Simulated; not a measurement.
## Response to strain in ZnSiP2

The parent structure is ZnSiP2 in the chalcopyrite structure (space group I-42d, No. 122).

```
CELL_PARAMETERS angstrom
     -2.68876     2.68876     5.23303
      2.68876    -2.68876     5.23303
      2.68876     2.68876    -5.23303
ATOMIC_POSITIONS crystal
  Zn 0.75000 0.25000 0.50000
  Zn 0.00000 0.00000 0.00000
  Si 0.25000 0.75000 0.50000
  Si 0.50000 0.50000 0.00000
  P  0.14181 0.12500 0.51681
  P  0.60819 0.62500 0.48319
  P  0.37500 0.85819 0.98319
  P  0.87500 0.39181 0.01681
```

Cartesian axes are those of the cell as printed.

Strains are applied to the cell and any free atomic positions relax; under biaxial strain the out-of-plane vector relaxes too.

Computed with r2SCAN, PAW, 500 eV (spin-orbit coupling left out).

For the base:

```
Quantity    Value
--------  -------
Band gap  1.55 eV
```

Problem. The aim is a band gap between 1.75 eV and 1.88 eV. Which of these changes reaches it?
A) biaxial strain −3.56 %, plane normal [001], relaxed out of plane
B) tensor shear ε_xy = +1.74 %
C) isotropic strain +3.93 %

Solution. C, isotropic strain +3.93 %. It gives 1.81 eV; tensor shear ε_xy = +1.74 % gives 1.44 eV; biaxial strain −3.56 %, plane normal [001], relaxed out of plane gives 1.42 eV. Changes not listed may reach it too

Stability against distortions was not tested.
